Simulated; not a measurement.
Here is the system:

```
KBr
1.0
    0.00000     3.35273     3.30244
    3.35273     0.00000     3.30244
    3.35273     3.35273     0.00000
K Br
1 1
Cartesian
  0.00000   0.00000   0.00000
  3.35273   3.35273   3.30244
```

No spin polarisation.

Calculations: PBE, spin-orbit coupling left out. Settings: 9×9×9 k-points, 0.05 eV Fermi–Dirac smearing.

Q: Estimate the valence-band top at Γ (three highest levels, from the VBM).

A: 0.00, -0.01, -0.01 eV.

Q: What is the computed gap character?

A: Direct at Γ.

The cells carry an imposed strain or load. Whether these cells are dynamically stable was not tested. The cell was made from KBr in the rock salt structure (space group Fm-3m, No. 225) by this change: uniaxial strain ε_zz = −1.50 %.
